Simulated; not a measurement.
The reference is K$_{2}$Se in the anti-fluorite structure (space group Fm-3m, No. 225).

```xyz
3
Lattice="0.0000 3.8048 3.8048 3.8048 0.0000 3.8048 3.8048 3.8048 0.0000" Properties=species:S:1:pos:R:3 pbc="T T T"
K      1.9024     1.9024     1.9024
K      5.7073     5.7073     5.7073
Se     0.0000     0.0000     0.0000
```

Cartesian axes are those of the cell as printed.

The values are results of an electronic-structure code, PBEsol, PAW, cutoff 420 eV, no SOC, not measurements.

Strains are applied to the cell and any free atomic positions relax.

One change was made to it. Results:

The energy increases by 0.4 meV/atom; the band gap grows by 0.01 eV to 2.12 eV.

### Question
Which change produced these results?
A) uniaxial strain ε_zz = −1.00 %
B) uniaxial strain ε_zz = +2.50 %
C) uniaxial strain ε_zz = −2.50 %

### Answer
A, uniaxial strain ε_zz = −1.00 %. For comparison, the energy relative to the base in the other runs: uniaxial strain ε_zz = −2.50 % gives +2.3 meV/atom; uniaxial strain ε_zz = +2.50 % gives +2.1 meV/atom.

Semilocal Kohn–Sham gaps tend to fall short of experiment. No phonon test of stability was made.
